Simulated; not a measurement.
A computed series for Cs3Bi: response to strain

Consider Cs$_{3}$Bi (space group Fm-3m, No. 225; a = 9.511 Å; a model cell, its experimental status unchecked). Axes: x, y, z lie along the cube axes.

Strains are applied to the cell and any free atomic positions relax; under biaxial strain the out-of-plane vector relaxes too.

Levels (PAW): PBE (420 eV, no spin-orbit coupling); r2SCAN (500 eV, without spin-orbit coupling).

The base cell above is that of PBE; each level relaxes its own structures.

Notes on the quantities. energy relative to the base: free energy F.

| case | energy relative to the base, PBE | energy relative to the base, r2SCAN |
|---|---|---|
| biaxial strain +0.16 %, plane normal [001], relaxed out of plane | 0.0 meV/atom | 0.0 meV/atom |
| biaxial strain +2.60 %, plane normal [001], relaxed out of plane | +1.5 meV/atom | [?] |
| isotropic strain −4.56 % | +31 meV/atom | [?] |
| isotropic strain −2.88 % | +12 meV/atom | +14 meV/atom |
| isotropic strain −1.85 % | +4.6 meV/atom | +5.5 meV/atom |
| uniaxial strain ε_xx = −0.60 % | +0.1 meV/atom | [?] |
| uniaxial strain ε_xx = +3.22 % | +1.7 meV/atom | [?] |
| tensor shear ε_xy = +3.28 % | +5.6 meV/atom | +6.8 meV/atom |
| strain tensor (xx, yy, zz, yz, xz, xy) = (−0.99, −0.99, +1.09, −0.45, +1.02, −0.30) % | +0.9 meV/atom | [?] |
| strain tensor (xx, yy, zz, yz, xz, xy) = (+0.41, +0.48, −1.57, −0.21, −0.16, −0.31) % | +0.3 meV/atom | +0.3 meV/atom |
| strain tensor (xx, yy, zz, yz, xz, xy) = (+0.41, −2.21, −1.83, −0.66, −0.64, +0.18) % | +2.6 meV/atom | +3.2 meV/atom |

Problem. Some entries are withheld; estimate them.

Solution. 
- biaxial strain +2.60 %, plane normal [001], relaxed out of plane, energy relative to the base, r2SCAN: +1.7 meV/atom
- isotropic strain −4.56 %, energy relative to the base, r2SCAN: +37 meV/atom
- uniaxial strain ε_xx = −0.60 %, energy relative to the base, r2SCAN: +0.1 meV/atom
- uniaxial strain ε_xx = +3.22 %, energy relative to the base, r2SCAN: +1.9 meV/atom
- strain tensor (xx, yy, zz, yz, xz, xy) = (−0.99, −0.99, +1.09, −0.45, +1.02, −0.30) %, energy relative to the base, r2SCAN: +1.1 meV/atom

The two levels differ by at most about 6.0 meV/atom. They put the cases in the same order.

No phonon test of stability was made.
